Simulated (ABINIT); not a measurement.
# Worked example: self-consistent single point of Li5Mg (P-62m, 6 atoms in the cell) in ABINIT

Computed with PBEsol, norm-conserving pseudopotentials (PseudoDojo nc-sr-04 PBEsol standard) (plane waves; ABINIT).

This input was run:

```
# Li5Mg, PseudoDojo nc-sr-04 PBEsol standard
pp_dirpath "./"
pseudos "Li.upf, Mg.upf"
acell 3*1.0
rprim
         9.9666617226   -0.0000001107    0.0000000000
        -4.9833307655    8.6313822980    0.0000000000
         0.0000000000    0.0000000000    9.5491640530
natom 6
ntypat 2
znucl 3 12
typat 1 1 1 1 1 2
xcart
         3.3114233573   -0.0000000368    0.0000000000
         3.3276192466    5.7636054556    0.0000000000
        -1.6557116468    2.8677767685    0.0000000000
         4.9833308933    2.8771273589    4.7745820265
         0.0000000639    5.7542548285    4.7745820265
         0.0000000000    0.0000000000    4.7745820265
ecut 42
ixc -116133
occopt 3
tsmear 0.00367493
nband 18
kptopt 1
ngkpt 5 5 5
nshiftk 1
shiftk 0 0 0
nstep 80
tolvrs 1.0e-10
prtwf 0
prtden 0
enunit 1
```

The program printed (abridged):

```
 Symmetries : space group P-6 2 m (#189); Bravais hP (primitive hexag.)

 -outvars: echo values of preprocessed input variables --------
            acell      1.0000000000E+00  1.0000000000E+00  1.0000000000E+00 Bohr
             ecut      4.20000000E+01 Hartree
           enunit           1
              ixc     -116133
         kptrlatt        5    0    0      0    5    0      0    0    5
          kptrlen      4.77458203E+01
            natom           6
            nband          18
            ngfft          60      60      60
             nkpt          15
            nstep          80
             nsym          12
           ntypat           2
           occopt           3
            rprim      9.9666617226E+00 -1.1070000000E-07  0.0000000000E+00
                      -4.9833307655E+00  8.6313822980E+00  0.0000000000E+00
                       0.0000000000E+00  0.0000000000E+00  9.5491640530E+00
          spgroup         189
           tolvrs      1.00000000E-10
           tsmear      3.67493000E-03 Hartree
            typat      1  1  1  1  1  2
             xred      3.3225000000E-01  0.0000000000E+00  0.0000000000E+00
                       6.6775000000E-01  6.6775000000E-01  0.0000000000E+00
                       0.0000000000E+00  3.3225000000E-01  0.0000000000E+00
                       6.6666666667E-01  3.3333333333E-01  5.0000000000E-01
                       3.3333333333E-01  6.6666666667E-01  5.0000000000E-01
                       0.0000000000E+00  0.0000000000E+00  5.0000000000E-01
            znucl        3.00000   12.00000

== DATASET  1 ==================================================================

 Real(R)+Recip(G) space primitive vectors, cartesian coordinates (Bohr,Bohr^-1):
 R(1)=  9.9666617 -0.0000001  0.0000000  G(1)=  0.1003345  0.0579281  0.0000000
 R(2)= -4.9833308  8.6313823  0.0000000  G(2)=  0.0000000  0.1158563  0.0000000
 R(3)=  0.0000000  0.0000000  9.5491641  G(3)=  0.0000000  0.0000000  0.1047212
 Unit cell volume ucvol=  8.2147703E+02 bohr^3
 Angles (23,13,12)=  9.00000000E+01  9.00000000E+01  1.20000000E+02 degrees

 getcut: wavevector=  0.0000  0.0000  0.0000  ngfft=  60  60  60
         ecut(hartree)=     42.000   => boxcut(ratio)=   2.06353

12 -116133 1 -1 1944                          pspcod,pspxc,lmax,lloc,mmax
     nproj     2     2

12 -116133 1 -1 1510                          pspcod,pspxc,lmax,lloc,mmax
     nproj     2     2

   5.55615807E+02                                ecore*ucvol(ha*bohr**3)

_setup2: Arith. and geom. avg. npw (full set) are   10679.768   10679.758

--- !BeginCycle
solver: {iscf: 7, nstep: 80, nline: 4, wfoptalg: 0, }
tolerances: {tolvrs: 1.00E-10, }
...

     iter   Etot(hartree)      deltaE(h)  residm     vres2
 ETOT  1  -94.957989266208    -9.496E+01 5.618E-01 8.591E+01
 ETOT  2  -95.084133080315    -1.261E-01 2.396E-03 3.279E+00
 ETOT  3  -95.084341983821    -2.089E-04 3.904E-05 1.449E-01
 ETOT  4  -95.084348940915    -6.957E-06 1.336E-05 1.012E-02
 ETOT  5  -95.084350253578    -1.313E-06 2.985E-05 6.708E-04
 ETOT  6  -95.084350319726    -6.615E-08 1.390E-05 1.701E-05
 ETOT  7  -95.084350322299    -2.573E-09 3.252E-05 1.357E-07
 ETOT  8  -95.084350322310    -1.086E-11 1.281E-05 4.396E-09
 ETOT  9  -95.084350322309     1.734E-12 2.714E-05 4.198E-11

 At SCF step    9       vres2   =  4.20E-11 < tolvrs=  1.00E-10 =>converged.

 Cartesian components of stress tensor (hartree/bohr^3)
  sigma(1 1)=  4.64310503E-06  sigma(3 2)=  0.00000000E+00
  sigma(2 2)=  4.64310504E-06  sigma(3 1)=  0.00000000E+00
  sigma(3 3)=  7.17041449E-06  sigma(2 1)=  6.62030463E-15

 ----iterations are completed or convergence reached----

 reduced coordinates (array xred) for    6 atoms
       0.332249999997      0.000000000000      0.000000000000
       0.667750000003      0.667750000003      0.000000000000
       0.000000000000      0.332249999997      0.000000000000
       0.666666666667      0.333333333333      0.500000000000
       0.333333333333      0.666666666667      0.500000000000
       0.000000000000      0.000000000000      0.500000000000
 cartesian forces (eV/Angstrom) at end:
    1      0.01537304544190    -0.00000000017063    -0.00000000000000
    2     -0.00768652286882    -0.01331344780098    -0.00000000000000
    3     -0.00768652257308     0.01331344797160    -0.00000000000000
    4     -0.00000000000000    -0.00000000000000    -0.00000000000000
    5     -0.00000000000000    -0.00000000000000    -0.00000000000000
    6     -0.00000000000000    -0.00000000000000    -0.00000000000000
 frms,max,avg= 6.2760195E-03 1.5373045E-02   0.000E+00  0.000E+00  0.000E+00 e/A
 length scales=  1.000000000000  1.000000000000  1.000000000000 bohr
              =  0.529177208590  0.529177208590  0.529177208590 angstroms
 Fermi (or HOMO) energy (eV) =   1.10878   Average Vxc (eV)=  -7.35932
 Eigenvalues (   eV  ) for nkpt=  15  k points:
 kpt#   1, nband= 18, wtk=  0.00800, kpt=  0.0000  0.0000  0.0000 (reduced coord)
 -74.52380  -44.81412  -44.79869  -44.79869  -44.69170  -44.68198  -41.48852  -41.48852
 -41.48606   -3.29948    0.69590    2.11250    2.11250    2.44542    2.92740    2.92740
   3.24328    3.38185
 prteigrs : prtvol=0 or 1, do not print more k-points.

--- !EnergyTerms
comment             : Components of total free energy in Hartree
kinetic             :  5.98101171627923E+01
hartree             :  3.49287329579488E+01
xc                  : -1.58822795452152E+01
Ewald energy        : -3.43690073644076E+01
psp_core            :  6.76361954633103E-01
local_psp           : -9.95062582910317E+01
non_local_psp       : -4.07393136489517E+01
internal            : -9.50816467742321E+01
'-kT*entropy'       : -2.70354807645209E-03
total_energy        : -9.50843503223085E+01
total_energy_eV     : -2.58737675569905E+03
band_energy         : -3.12358756745790E+01
...

-Cartesian components of stress tensor (GPa)         [Pressure= -1.6139E-01 GPa]
- sigma(1 1)=  1.36604843E-01  sigma(3 2)=  0.00000000E+00
- sigma(2 2)=  1.36604843E-01  sigma(3 1)=  0.00000000E+00
- sigma(3 3)=  2.10960842E-01  sigma(2 1)=  1.94776054E-10

 Calculation completed.
```

The run converged in 9 iterations.

The starting cell comes from a database of computed structures (which also holds hypothetical and non-ambient phases and stackings), without a prior relaxation at this level.

Cost on one core of a shared machine: roughly 2 min.
